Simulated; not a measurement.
```xyz
28
Lattice="3.8493 0.0000 0.0000 0.0000 5.4433 0.0000 0.0000 0.0000 26.6339" Properties=species:S:1:pos:R:3 pbc="T T T"
Be     0.0000    -0.1756    -0.0542
Se     1.9246     1.1215     0.0538
Be     1.9246     2.5460     1.8176
Se     0.0000     3.8432     1.7096
Zn     0.0000     0.0036     3.6056
S      1.9246     1.4007     3.5798
Zn     1.9246     2.7574     5.5245
S      0.0000     4.1190     5.5511
Zn     0.0000     0.0382     7.4706
S      1.9246     1.3990     7.4547
Zn     1.9246     2.7584     9.3827
S      0.0000     4.1191     9.3912
Zn     0.0000     0.0375    11.3143
S      1.9246     1.3984    11.3093
Zn     1.9246     2.7589    13.2346
S      0.0000     4.1197    13.2380
Zn     0.0000     0.0372    15.1627
S      1.9246     1.3980    15.1593
Zn     1.9246     2.7592    17.0829
S      0.0000     4.1201    17.0880
Zn     0.0000     0.0367    19.0146
S      1.9246     1.3975    19.0061
Zn     1.9246     2.7599    20.9267
S      0.0000     4.1207    20.9426
Zn     0.0000     0.0358    22.8728
S      1.9246     1.3973    22.8462
Zn     1.9246     2.7253    24.7917
S      0.0000     4.1224    24.8175
```

Calculation: PBE (plane waves to 420 eV, PAW). Spin–orbit coupling is left out; PBE gaps are too small against experiment. Its k-point mesh 6×5×1, Fermi–Dirac width 0.01 eV.

Problem. This cell holds two materials in layers. Name them, and give its gap.

Solution. A (110) superlattice of 2 layers of BeSe and 12 of ZnS (both in the zinc blende type), in-plane lattice that of ZnS; the cell holds Be2Se2Zn12S12.
* **strain of bulk BeSe held on this lattice, in plane and along the normal**: +5.13 %, then -1.87 %
* **PBE gap of the superlattice over the mesh and listed points off it**: 2.11 eV
